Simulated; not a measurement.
Take HfC in the rock salt structure (space group Fm-3m, No. 225; a = 4.651 Å; relaxed with 0.1 eV smearing) as the base. Axes: x, y, z lie along the cube axes.

Computed with PBE, spin-orbit coupling left out.

Perturbation: biaxial strain −1.25 %, plane normal [111], relaxed out of plane (Cartesian); in-plane vectors clamped, the third vector and the atoms free.

What does the calculation give for the ratio −ε⊥/ε∥ after the change?

The ratio −ε⊥/ε∥ is 0.52.

Stability against distortions was not tested. The final runs are not spin-polarised.
